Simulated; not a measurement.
Data:

End structure of SiH3 on the 1x1 (10-10) surface of wurtzite AlN (cut with top plane Al + N), one in a 2x1 cell, started at the site 'hollow Al-Al-N-N':

```xyz
36
Lattice="6.2605 0.0000 0.0000 0.0000 5.0182 0.0000 0.0000 0.0000 28.5000" Properties=species:S:1:pos:R:3 pbc="T T T"
Al     1.5651     5.1306     9.9986
Al     4.6954     5.1306     9.9986
N      1.5651     1.8725     9.7801
N      4.6954     1.8725     9.7801
Al     0.0000     2.4583    10.5517
Al     3.1303     2.4583    10.5517
N      0.0000     4.3731    10.6282
N      3.1303     4.3731    10.6282
Al     0.0000     5.0106    12.4874
Al     3.1303     5.0106    12.4874
N      0.0000     1.8946    12.4474
N      3.1303     1.8946    12.4474
Al     1.5651     2.4809    13.3250
Al     4.6954     2.4809    13.3250
N      1.5651     4.3993    13.3470
N      4.6954     4.3993    13.3470
Al     1.5650     5.0009    15.1608
Al     4.6927     4.9944    15.1747
N      1.5623     1.8928    15.1445
N      4.7028     1.8945    15.1532
Al     0.0119     2.4928    16.0427
Al     3.1245     2.4948    16.0170
N      0.0133     4.4041    16.0605
N      3.1127     4.4029    16.0643
Al    -0.0430     4.9824    17.8939
Al     3.1576     4.9831    17.9133
N      0.0181     1.8755    17.8856
N      3.1303     1.8678    17.8241
Al     1.6027     2.4448    18.7886
Al     4.6855     2.5834    18.5494
N      1.5514     4.3882    18.8069
N      4.6925     4.3655    18.7004
Si     1.3443     4.7171    20.5543
H      2.6383     4.9583    21.2504
H      0.4015     5.8631    20.7793
H      0.6997     3.4818    21.1340
```

Model: 36-atom slab, 8.9 Å thick at the start under the adsorbate (thin: gaps and levels are the slab's own), 3x4x1 mesh, Fermi-Dirac 0.01 eV, dipole correction, 16 atoms held, the rest relaxed; no symmetry held; spin-polarised, ending with about 0.8 μB a cell; orders that need a larger cell were not tried, no spin-orbit, no U, no dispersion correction. At the end its Si is bonded to one surface N (1.79 Å), with the nearest Al 2.89 Å away. In PBE it is, or lies within 0.03 eV of, the lowest of the starts that converged.

A negative adsorption energy means that the adsorbate is more stable on the surface than in its reference.

### Question
What change of the step from the bottom to the top vacuum level, against the clean slab does PBE run with an electronic-structure code give?

### Answer
0.35 eV

### Question
What is the computed adsorption energy against SiH4(g) − ½ H2(g) (PBE)?

### Answer
-0.18 eV
